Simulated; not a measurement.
Start of a relaxation of GaAs/GaAs0.25P0.75 zinc blende (001) superlattice on GaAs (the alloy is one fixed pattern in a 16-atom cell, repeated, and so ordered):

```
CELL_PARAMETERS angstrom
      8.12834     0.00000     0.00000
      0.00000     8.12834     0.00000
      0.00000     0.00000    33.53388
ATOMIC_POSITIONS crystal
  Ga 0.00000 0.00000 0.00000
  Ga 0.00000 0.50000 0.00000
  Ga 0.50000 0.00000 0.00000
  Ga 0.50000 0.50000 0.00000
  As 0.25000 0.00000 0.04281
  As 0.25000 0.50000 0.04281
  As 0.75000 0.00000 0.04281
  As 0.75000 0.50000 0.04281
  Ga 0.25000 0.25000 0.08561
  Ga 0.25000 0.75000 0.08561
  Ga 0.75000 0.25000 0.08561
  Ga 0.75000 0.75000 0.08561
  As 0.00000 0.25000 0.12842
  As 0.00000 0.75000 0.12842
  As 0.50000 0.25000 0.12842
  As 0.50000 0.75000 0.12842
  Ga 0.00000 0.00000 0.17122
  Ga 0.00000 0.50000 0.17122
  Ga 0.50000 0.00000 0.17122
  Ga 0.50000 0.50000 0.17122
  As 0.25000 0.00000 0.21403
  As 0.25000 0.50000 0.21403
  As 0.75000 0.00000 0.21403
  As 0.75000 0.50000 0.21403
  Ga 0.25000 0.25000 0.25683
  Ga 0.25000 0.75000 0.25683
  Ga 0.75000 0.25000 0.25683
  Ga 0.75000 0.75000 0.25683
  As 0.00000 0.25000 0.29964
  As 0.00000 0.75000 0.29964
  As 0.50000 0.25000 0.29964
  As 0.50000 0.75000 0.29964
  Ga 0.00000 0.00000 0.34245
  Ga 0.00000 0.50000 0.34245
  Ga 0.50000 0.00000 0.34245
  Ga 0.50000 0.50000 0.34245
  As 0.25000 0.00000 0.38525
  As 0.25000 0.50000 0.38525
  As 0.75000 0.00000 0.38525
  As 0.75000 0.50000 0.38525
  Ga 0.25000 0.25000 0.42806
  Ga 0.25000 0.75000 0.42806
  Ga 0.75000 0.25000 0.42806
  Ga 0.75000 0.75000 0.42806
  As 0.00000 0.25000 0.47086
  As 0.00000 0.75000 0.47086
  As 0.50000 0.25000 0.47086
  As 0.50000 0.75000 0.47086
  Ga 0.00000 0.00000 0.51367
  Ga 0.00000 0.50000 0.51367
  Ga 0.50000 0.00000 0.51367
  Ga 0.50000 0.50000 0.51367
  P  0.25000 0.00000 0.55420
  P  0.25000 0.50000 0.55420
  P  0.75000 0.00000 0.55420
  As 0.75000 0.50000 0.55420
  Ga 0.25000 0.25000 0.59472
  Ga 0.25000 0.75000 0.59472
  Ga 0.75000 0.25000 0.59472
  Ga 0.75000 0.75000 0.59472
  P  0.00000 0.25000 0.63525
  P  0.00000 0.75000 0.63525
  P  0.50000 0.25000 0.63525
  As 0.50000 0.75000 0.63525
  Ga 0.00000 0.00000 0.67578
  Ga 0.00000 0.50000 0.67578
  Ga 0.50000 0.00000 0.67578
  Ga 0.50000 0.50000 0.67578
  P  0.25000 0.00000 0.71631
  P  0.25000 0.50000 0.71631
  P  0.75000 0.00000 0.71631
  As 0.75000 0.50000 0.71631
  Ga 0.25000 0.25000 0.75683
  Ga 0.25000 0.75000 0.75683
  Ga 0.75000 0.25000 0.75683
  Ga 0.75000 0.75000 0.75683
  P  0.00000 0.25000 0.79736
  P  0.00000 0.75000 0.79736
  P  0.50000 0.25000 0.79736
  As 0.50000 0.75000 0.79736
  Ga 0.00000 0.00000 0.83789
  Ga 0.00000 0.50000 0.83789
  Ga 0.50000 0.00000 0.83789
  Ga 0.50000 0.50000 0.83789
  P  0.25000 0.00000 0.87842
  P  0.25000 0.50000 0.87842
  P  0.75000 0.00000 0.87842
  As 0.75000 0.50000 0.87842
  Ga 0.25000 0.25000 0.91894
  Ga 0.25000 0.75000 0.91894
  Ga 0.75000 0.25000 0.91894
  Ga 0.75000 0.75000 0.91894
  P  0.00000 0.25000 0.95947
  P  0.00000 0.75000 0.95947
  P  0.50000 0.25000 0.95947
  As 0.50000 0.75000 0.95947
```

All values below come from PBE (plane waves to 420 eV, PAW). No spin–orbit coupling. Its k-point mesh 4×4×1, Fermi–Dirac width 0.01 eV.

Held fixed: cell quantities a, b, angles; free forces relaxed under 0.025 eV/Å.

Problem. What does it relax into, and how much energy is released?

Solution. The energy falls by 0.394 eV, and the end has space group C2, which the start had and the run cannot lower.

```
CELL_PARAMETERS angstrom
      8.12834     0.00000     0.00000
      0.00000     8.12834     0.00000
      0.00000     0.00000    33.44131
ATOMIC_POSITIONS crystal
  Ga 0.00161 0.99983 0.99916
  Ga 0.99974 0.50015 0.99871
  Ga 0.49844 0.00625 0.00017
  Ga 0.50032 0.49350 0.99971
  As 0.24898 0.00099 0.04280
  As 0.24902 0.49902 0.04209
  As 0.75103 0.00093 0.04213
  As 0.75104 0.49899 0.04218
  Ga 0.24834 0.25068 0.08550
  Ga 0.25037 0.74933 0.08501
  Ga 0.75168 0.24985 0.08529
  Ga 0.74965 0.75008 0.08481
  As 0.99983 0.25018 0.12860
  As 0.99984 0.74980 0.12784
  As 0.50018 0.25019 0.12789
  As 0.50018 0.74981 0.12796
  Ga 0.99999 0.99927 0.17107
  Ga 0.99984 0.50072 0.17112
  Ga 0.50002 0.00014 0.17086
  Ga 0.50016 0.49986 0.17091
  As 0.25018 0.99981 0.21391
  As 0.25018 0.50019 0.21391
  As 0.74983 0.99980 0.21391
  As 0.74982 0.50019 0.21391
  Ga 0.25001 0.25001 0.25683
  Ga 0.25017 0.74999 0.25689
  Ga 0.74999 0.25017 0.25678
  Ga 0.74983 0.74983 0.25683
  As 0.99981 0.25018 0.29976
  As 0.99980 0.74983 0.29976
  As 0.50019 0.25018 0.29976
  As 0.50019 0.74982 0.29976
  Ga 0.99927 0.99999 0.34260
  Ga 0.00014 0.50002 0.34281
  Ga 0.50072 0.99984 0.34255
  Ga 0.49986 0.50016 0.34276
  As 0.25018 0.99983 0.38507
  As 0.25019 0.50018 0.38578
  As 0.74980 0.99984 0.38582
  As 0.74981 0.50018 0.38571
  Ga 0.25068 0.24834 0.42817
  Ga 0.24985 0.75168 0.42838
  Ga 0.74933 0.25037 0.42866
  Ga 0.75008 0.74965 0.42886
  As 0.00099 0.24898 0.47086
  As 0.00093 0.75103 0.47154
  As 0.49902 0.24902 0.47158
  As 0.49899 0.75104 0.47149
  Ga 0.99983 0.00161 0.51451
  Ga 0.00625 0.49844 0.51350
  Ga 0.50015 0.99974 0.51496
  Ga 0.49350 0.50032 0.51396
  P  0.24904 0.00088 0.55428
  P  0.24894 0.49910 0.55490
  P  0.75096 0.00101 0.55492
  As 0.75082 0.49918 0.55473
  Ga 0.24996 0.24796 0.59491
  Ga 0.24420 0.75191 0.59397
  Ga 0.74989 0.24457 0.59639
  Ga 0.75633 0.75565 0.59547
  P  0.00184 0.24809 0.63516
  P  0.00216 0.75199 0.63576
  P  0.49807 0.24780 0.63575
  As 0.49833 0.75171 0.63570
  Ga 0.00150 0.00203 0.67594
  Ga 0.00567 0.49812 0.67456
  Ga 0.49871 0.00545 0.67746
  Ga 0.49387 0.49404 0.67607
  P  0.24814 0.00192 0.71641
  P  0.24785 0.49797 0.71639
  P  0.75196 0.00220 0.71646
  As 0.75172 0.49825 0.71642
  Ga 0.24847 0.24847 0.75683
  Ga 0.24435 0.75134 0.75543
  Ga 0.75134 0.24435 0.75824
  Ga 0.75613 0.75613 0.75683
  P  0.00192 0.24814 0.79725
  P  0.00220 0.75196 0.79721
  P  0.49797 0.24785 0.79728
  As 0.49825 0.75172 0.79725
  Ga 0.00203 0.00150 0.83772
  Ga 0.00545 0.49871 0.83621
  Ga 0.49812 0.00567 0.83911
  Ga 0.49404 0.49387 0.83760
  P  0.24809 0.00184 0.87851
  P  0.24780 0.49807 0.87792
  P  0.75199 0.00216 0.87790
  As 0.75171 0.49833 0.87797
  Ga 0.24796 0.24996 0.91876
  Ga 0.24457 0.74989 0.91728
  Ga 0.75191 0.24420 0.91969
  Ga 0.75565 0.75633 0.91820
  P  0.00088 0.24904 0.95939
  P  0.00101 0.75096 0.95875
  P  0.49910 0.24894 0.95876
  As 0.49918 0.75082 0.95894
```
